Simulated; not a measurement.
# Response to strain in KBr

Base system: KBr in the rock salt structure (space group Fm-3m, No. 225; a = 6.7055 Å). Axes: x, y, z lie along the cube axes.

Strains are applied to the cell and any free atomic positions relax.

Computed with plane-wave PAW DFT at the PBE level (unnamed code 420 eV), no SOC.

Notes on the quantities. energy relative to the base: free energy F.

```
case                         energy relative to the base  band gap  volume per atom
---------------------------  ---------------------------  --------  ---------------
base                                          0 meV/atom   4.31 eV         37.69 Å³
tensor shear ε_xy = +0.86 %                +0.2 meV/atom   4.29 eV         37.68 Å³
tensor shear ε_xy = +2.00 %                +1.0 meV/atom   4.26 eV         37.67 Å³
tensor shear ε_xy = +1.43 %                +0.5 meV/atom   4.28 eV         37.68 Å³
tensor shear ε_xy = +0.57 %                +0.1 meV/atom   4.30 eV         37.69 Å³
tensor shear ε_xy = +0.29 %                 0.0 meV/atom   4.30 eV         37.69 Å³
tensor shear ε_xy = +1.71 %                            …         …         37.68 Å³
tensor shear ε_xy = +1.14 %                +0.3 meV/atom   4.28 eV         37.68 Å³
```

Complete the table.


- tensor shear ε_xy = +1.71 %, energy relative to the base: +0.7 meV/atom
- tensor shear ε_xy = +1.71 %, band gap: 4.27 eV

Stability against distortions was not tested.
